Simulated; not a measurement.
**ZrSiO4 under a change: O → C**

Consider ZrSiO4 (space group I4_1/amd, No. 141; a = 6.6237 Å, c = 5.9886 Å).

The change: every O is replaced by C, then cell and atoms are relaxed.

Level of theory: DFT with r2SCAN, PAW potentials and a 500 eV plane-wave cutoff, no spin-orbit coupling. Γ-centred 8×8×8 mesh, Fermi–Dirac width 0.05 eV, for the changed cell.

The volume per atom goes up by 2.58 Å³ to 13.53 Å³ and the density falls by 1.21 g/cm³, from 4.63 g/cm³ to 3.42 g/cm³. The lattice parameter a increases by 0.8057 Å, from 6.624 Å to 7.429 Å and the c/a ratio drops by 0.112, from 0.904 to 0.792. The space group remains I4_1/amd (No. 141) and the shortest interatomic distance goes up by 0.210 Å (1.624 Å → 1.834 Å). The band gap becomes zero (base: 5.25 eV).

Final structure:

```yaml
crystal:
  lattice:
    - [-3.71469, 3.71469, 2.94137]
    - [3.71469, -3.71469, 2.94137]
    - [3.71469, 3.71469, -2.94137]
  atoms:
    - { symbol: C, position: [0.12294, 0.32959, 0.79336] }
    - { symbol: C, position: [0.62706, 0.92041, 0.70664] }
    - { symbol: C, position: [0.21377, 0.92041, 0.29336] }
    - { symbol: C, position: [0.53623, 0.32959, 0.20664] }
    - { symbol: C, position: [0.67041, 0.87706, 0.20664] }
    - { symbol: C, position: [0.07959, 0.78623, 0.70664] }
    - { symbol: C, position: [0.07959, 0.37294, 0.29336] }
    - { symbol: C, position: [0.67041, 0.46377, 0.79336] }
    - { symbol: Si, position: [0.50000, 0.50000, 0.00000] }
    - { symbol: Si, position: [0.25000, 0.75000, 0.50000] }
    - { symbol: Zr, position: [0.75000, 0.25000, 0.50000] }
    - { symbol: Zr, position: [0.00000, 0.00000, 0.00000] }
```

Cost of the whole job for the changed cell (relaxation, final SCF and bands): around 6 core-minutes (rough).

No phonon test of stability was made. As relaxed here, ZrSiC4 is a hypothetical phase, not in the database extracts checked. All final runs are without spin polarisation. ZrSiC4 has a high density of states at the Fermi level and may be magnetic at this level.
